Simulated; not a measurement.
Structures of equal composition on the (111)A surface of zinc-blende InP (In plane on top): 2x2 Al adatom at H3; 2x2 Al adatom at T4. The slabs share one bottom face, and each structure is named by its start. These are constructed structures in small cells; real faces may alloy, dewet or reconstruct in larger ones, and not all known structures of the face are among them. Slabs of about 14 Å, Fermi-Dirac smearing of 0.025 eV. Bottom of the slabs: H caps. Relaxed from the named starts with such symmetry as they have, on meshes of like density; energies extrapolated to zero smearing; spin only where a row says so; no spin-orbit coupling, no U. Brackets mark spin-polarised runs, whose order is one that fits the cell. Where a second, spin-polarised start was run, the lower counts.

Calculation: PBE (plane waves to 420 eV, PAW).

Problem. Order them by energy per 1x1 cell (lowest first) at the level PBE.

Solution. 2x2 Al adatom at T4 (0.000 eV, a narrow gap of 0.13 eV by band count), 2x2 Al adatom at H3 (0.031 eV, gap 0.31 eV on the mesh)
